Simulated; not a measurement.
Cell and atoms of amorphous Nb40O100:

```xyz
140
Lattice="12.9172 -0.1231 -0.1038 -0.1231 12.4297 0.1014 -0.1038 0.1014 12.8011" Properties=species:S:1:pos:R:3 pbc="T T T"
Nb     9.2763    10.1326     9.7907
Nb     7.7375     3.6441    12.3413
Nb     6.7004     7.0827     0.8131
Nb     2.1227     2.6434     7.0232
Nb     3.0783    11.8355     0.8683
Nb    12.6574    11.1864    12.0771
Nb     7.7514     2.6022     7.6704
Nb    10.0835     1.4414    10.2993
Nb     0.0643     2.6752    11.6235
Nb     5.6825     1.0846     0.0753
Nb     4.6572     4.8325    12.3624
Nb     9.6831     8.4093     0.2687
Nb    11.6423     5.1343    10.0224
Nb    11.4711     2.7631     6.9867
Nb    11.0457     9.1516     5.7037
Nb     1.3610     6.1472    11.6464
Nb     5.8077    10.2540    11.6177
Nb     3.6584    10.0693     8.6405
Nb     1.6980     8.6135     1.4180
Nb     4.6693     3.9144     8.6383
Nb     1.3323     2.4234     2.3857
Nb     8.3140     6.4555     9.7532
Nb     7.4640     9.9872     6.6323
Nb    -0.0493    10.4317     8.4830
Nb     4.9552     3.8352     3.0947
Nb    12.2704     5.9336     1.7705
Nb     3.1909     1.0784    10.1122
Nb     8.5941     1.9438     2.4104
Nb     4.4600     7.5955     3.9023
Nb     6.1134     0.7111     4.8353
Nb     5.7357     7.5571     7.4829
Nb     8.8616     4.9776     3.1226
Nb    10.6961    11.5700     2.1215
Nb     2.7912     6.3512     8.4702
Nb     1.9873     5.2062     4.2304
Nb     3.1562    10.7421     5.2987
Nb     0.0555     0.1298     5.0451
Nb    10.0073     5.5151     6.5136
Nb     0.9374     7.7792     5.7719
Nb     8.6445     9.4043     3.2863
O      5.2443     7.2494     5.5833
O      4.1398     9.4515     4.2276
O     11.2720     4.8073     8.2457
O     11.7401     1.2985     5.8464
O     12.6381     8.5304     4.6018
O      8.9277     2.2850    11.6166
O      0.4316     6.0706     5.0119
O      9.2906     3.2892     6.9318
O      3.9354    10.8420    12.5815
O      1.8367     9.7905     8.8494
O      2.6929     3.4568     3.2355
O      4.5979     2.1792     9.6298
O      2.2811     1.4375     8.4908
O      7.5268    10.1807    10.9829
O      9.0968    11.2293     3.2593
O      7.3530     9.3559     4.5664
O     11.2627     4.2763     5.7787
O     10.1886     6.0859    10.5503
O      6.8429    11.5893     5.8703
O      2.2808    10.4394     1.8892
O     12.5612     8.8615     7.0909
O      0.3208     3.1678     7.5760
O      4.7008     3.5207     1.2520
O      1.5838     1.9168    10.9275
O      4.4486    12.1078     4.6786
O      6.1731    12.2120    12.0565
O     11.3304    11.7755     0.3529
O      2.6765     4.4240     8.6036
O      8.1056    10.6034     8.3449
O      2.3339     1.0267     1.8658
O     -0.0237    11.0447    10.3441
O      8.3162     1.6596     9.0951
O      5.7750     7.4256     2.5726
O      2.6036     6.7096    10.2717
O      4.8348     9.6298    10.1362
O      7.9824     4.8222    10.8990
O      6.7588     5.0985     0.3031
O      8.9423     8.2371     9.6055
O      0.2619     1.6921     3.6740
O     11.2166     3.3842    10.8332
O      6.7038     4.3364     3.1725
O      7.4425     7.9827     6.8635
O     12.8479     5.4443     0.1117
O      6.7367     1.6563     6.4083
O      4.7203     4.7747    10.4831
O      4.1009     2.8847     7.1484
O      1.3195    12.1789    12.6053
O     11.6435    10.9379     5.4118
O      8.8234     5.7698     8.1064
O      2.7325     4.9364    12.4090
O      2.2233     4.2360     5.7454
O      0.6412     4.8217     2.7405
O      7.2677     1.7761     0.9792
O     10.0722     8.5128     4.0906
O      3.5061    11.7677     9.7641
O     10.8942    10.1606     8.8020
O     -0.0402     6.7383    10.4479
O      9.5938    12.0713    10.4130
O      1.3028     6.8397     7.5246
O      5.6287     9.5396     7.4894
O     10.1706     9.5168    11.6246
O     10.8791     7.1337     0.7660
O      0.5777     4.3993    10.8286
O      9.0517     3.0654     3.7943
O      5.1397     2.3054     4.1925
O     10.8774     1.8726     8.5939
O      2.2038     9.2343     5.9954
O      5.9866     8.8107     0.0503
O      8.1304     6.3233     2.1317
O      2.5768     7.0752     4.7352
O      1.8072     7.7258    12.6324
O      3.6213    11.2046     7.0922
O      8.0853     7.4290    12.3051
O     10.0808     0.9740     1.9369
O      0.3533     2.6924     0.6851
O      1.5710     1.3940     5.8482
O      4.8801     0.2129     1.5308
O      4.0523     5.4804     3.6680
O      3.8045     8.0777     8.1724
O      8.8751     5.5794     4.9545
O      0.3013     7.6497     2.2969
O      6.5497     6.9350     9.1830
O      8.8208     3.6809     1.3132
O      8.0349     8.7483     1.5724
O      3.0687     7.8561     2.3271
O     10.7361     7.1608     6.3660
O      4.6180     5.7807     7.7680
O      0.2349     9.6765     0.2582
O      3.7994     1.1206    12.0795
O      1.5467    11.5632     4.7348
O      4.9168     6.5425     0.0372
O     12.1347    11.7637     3.2008
O      6.5637     3.9333     8.2708
O      9.3966     9.8174     6.2902
O     10.3375     9.7136     1.6371
O      5.9646     2.9949    11.9035
O     10.7070     5.2416     2.6793
O      7.3851     0.8225     3.4699
O     11.8790     1.0153    11.1229
O      0.2097    11.8105     7.3945
```

All values below come from PBE, scalar-relativistic without spin-orbit coupling (plane waves to 420 eV, PAW).

It comes from a melt-quench run on a machine-learned potential (CHGNet), relaxed afterwards by DFT. O atoms were pushed apart under 1.9 Å during the dynamics, to hinder bonds among them. The hot cell started wider than the set density and was brought back towards it in steps. It is the lowest in DFT energy of 4 quenches. It is a model cell: composition and starting density were chosen by hand, and all elements were melted together. No dispersion term was used. Its density started from a set value of 4.30 and ended at 4.30 g/cm³. The quench (nominally 98 K/ps over its main leg) was far faster than any real one, so the model tends to hold more defects than a real film. One small periodic cell is one sample of the glass; other quenches scatter about these values. The volume was held where the preparation left it and the shape relaxed, at a PBE pressure of 0.7 GPa. Stress components on the final sampling reach 0.7 GPa.

Bonds are counted up to Nb-Nb 3.12 Å, Nb-O 2.60 Å, O-O 1.58 Å. Two cations that share two anions don't count as bonded, nor two that share one unless they lie closer than Nb-Nb 3.04 Å.

**Question.** Give the coordination numbers, mean bond lengths and angles.

**Answer.** 
| Property | Result |
|---|---|
| Mean coordination of Nb by anions | 5.53 (1 with 4, 19 with 5, 18 with 6, 2 with 7) |
| Mean coordination of O | 2.21 (79 with 2, 21 with 3) |
| Mean Nb-O bond | 1.991 Å (spread 0.145 Å, 221 counted) |
| Bond angle at Nb | mean 104.6°, spread 27.8° |
| Bond angle at O | mean 131.9°, spread 22.9° |

**Question.** List the pairs of like atoms that count as bonded by the rules above.

**Answer.** There are none by these rules.
